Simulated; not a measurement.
Response to strain in CdSe

Start from CdSe in the wurtzite structure (space group P6_3mc, No. 186).

```
CELL_PARAMETERS angstrom
      4.38288     0.00000     0.00000
     -2.19144     3.79568     0.00000
      0.00000     0.00000     7.15467
ATOMIC_POSITIONS crystal
  Cd 0.66667 0.33333 0.00047
  Cd 0.33333 0.66667 0.50047
  Se 0.66667 0.33333 0.62473
  Se 0.33333 0.66667 0.12473
```

Cartesian axes are those of the cell as printed.

Strains are applied to the cell and any free atomic positions relax; under biaxial strain the out-of-plane vector relaxes too.

The values are results of PBE, PAW, 420 eV (no spin-orbit coupling), earlier PAW set, not measurements.

Notes on the quantities. pressure: mean of the normal stresses, compression positive.

| change | volume per atom | electron mass | band gap | pressure |
|---|---|---|---|---|
| base | 29.76 Å³ | 0.057 mₑ (at Γ) | 0.54 eV | 0.00 GPa |
| biaxial strain −2.94 %, plane normal [001], relaxed out of plane | 28.73 Å³ | 0.063 mₑ out of plane, 0.058 mₑ in plane (at Γ) | 0.49 eV | 1.59 GPa |
| biaxial strain −0.20 %, plane normal [001], relaxed out of plane | [?] | 0.058 mₑ (at Γ) | 0.54 eV | 0.10 GPa |
| isotropic strain −2.38 % | 27.68 Å³ | – | 0.70 eV | 3.82 GPa |
| isotropic strain +3.74 % | 33.22 Å³ | 0.038 mₑ (at Γ) | [?] | [?] |
| isotropic strain +3.81 % | 33.29 Å³ | 0.038 mₑ (at Γ) | 0.30 eV | -3.84 GPa |

Problem. Complete the table.

Solution. 
- biaxial strain −0.20 %, plane normal [001], relaxed out of plane, volume per atom: 29.69 Å³
- isotropic strain +3.74 %, band gap: 0.31 eV
- isotropic strain +3.74 %, pressure: -3.79 GPa

Effective masses come from finite differences of ±0.01 Å⁻¹. No phonon test of stability was made.
